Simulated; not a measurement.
NaMgF3 with two functionals, pressure 50 GPa

The reference is NaMgF$_{3}$ in the cubic perovskite structure (space group Pm-3m, No. 221; a = 3.9551 Å; a cell from a computed database, its experimental status unchecked).

(Cell as relaxed with PBE.)

Levels (PAW): PBE (420 eV, no spin-orbit coupling); r2SCAN (500 eV, no spin-orbit coupling).

Each level relaxes its own structure.

```csv
base,PBE,r2SCAN
volume per atom,12.37 Å³,11.75 Å³
lattice parameter a,3.955 Å,3.887 Å
band gap,5.92 eV,7.07 eV
```

It is then changed as follows: a hydrostatic pressure of 50 GPa.

```tsv
quantity	PBE	r2SCAN
gap character	indirect, R → Γ	___
band gap	7.77 eV	___
lattice parameter a	3.527 Å	___
```

Question: Predict the r2SCAN column.

Answer: 
- gap character, r2SCAN: indirect, R → Γ
- band gap, r2SCAN: 8.89 eV
- lattice parameter a, r2SCAN: 3.498 Å

PBE's band gap lies 1.12 eV below r2SCAN's; PBE's lattice parameter a lies 0.029 Å above r2SCAN's (0.8 %); the two agree on the gap character. Neither level is exact; r2SCAN is the comparison here, not a measurement.

Load acts through the strain it causes; cell and atoms are relaxed under it. No phonon test of stability was made. Competing high-pressure phases were not computed. Many cubic perovskites are stable only at high temperature; tilts and polar distortions were not tested.
